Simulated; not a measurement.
**WC: response to strain**

The reference is WC (space group P-6m2, No. 187; a = 2.923 Å, c = 2.846 Å; relaxed with 0.1 eV smearing). Axes: x lies along a and z along c of the hexagonal cell.

Strains are applied to the cell and any free atomic positions relax; under biaxial strain the out-of-plane vector relaxes too; under stress the whole cell relaxes.

Level of theory: PBE (PAW; 420 eV plane waves; no spin-orbit coupling), earlier PAW set.

Notes on the quantities. pressure: mean of the normal stresses, compression positive.

```csv
variant,pressure,space group,shortest interatomic distance
base,0.0 GPa,P-6m2 (No. 187),2.207 Å
"biaxial strain −4.18 %, plane normal [001], relaxed out of plane",28.8 GPa,P-6m2 (No. 187),2.170 Å
"biaxial strain −1.64 %, plane normal [001], relaxed out of plane",10.2 GPa,P-6m2 (No. 187),2.192 Å
"biaxial strain +3.91 %, plane normal [001], relaxed out of plane",-18.9 GPa,P-6m2 (No. 187),2.247 Å
uniaxial strain ε_yy = −0.49 %,1.8 GPa,Amm2 (No. 38),2.202 Å
"uniaxial stress, 0.5 GPa compression along x",–,Amm2 (No. 38),2.207 Å
```

Stability under load was not tested beyond the relaxation. All final runs are without spin polarisation.
